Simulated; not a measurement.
Thickness series in MoTe2

Take MoTe$_{2}$ in the 2H-MoS2 type structure (space group P6_3/mmc, No. 194; layered, stacked along the Cartesian z axis) as the base.

```
MoTe2
1.0
    3.49670     0.00000     0.00000
   -1.74835     3.02823     0.00000
    0.00000     0.00000    13.69730
Mo Te
2 4
Cartesian
  0.00000   2.01882  10.27298
  1.74835   1.00941   3.42433
  0.00000   2.01882   1.60730
  1.74835   1.00941   8.45595
  1.74835   1.00941  12.09000
  0.00000   2.01882   5.24135
```

Free-standing slabs (3 atom(s) a layer) normal to the stacking axis with 15 Å of vacuum; in-plane cell relaxed.

Method: DFT with PBE-D3(BJ), PAW potentials and a 420 eV plane-wave cutoff, no spin-orbit coupling, earlier PAW set.

Candidates:
(a) 2 layers
(b) 1 layer
(c) 3 layers

Before the change:

The band gap is 0.60 eV.

Question: Order them by band gap, highest first.

Answer: (b) 1 layer (1.19 eV), (a) 2 layers (0.83 eV), (c) 3 layers (0.72 eV)

With Te present, leaving out spin-orbit coupling can change the band edges. No phonon test of stability was made. The D3 term's C6 switches between coordination references near this geometry, which can add small steps to energies.
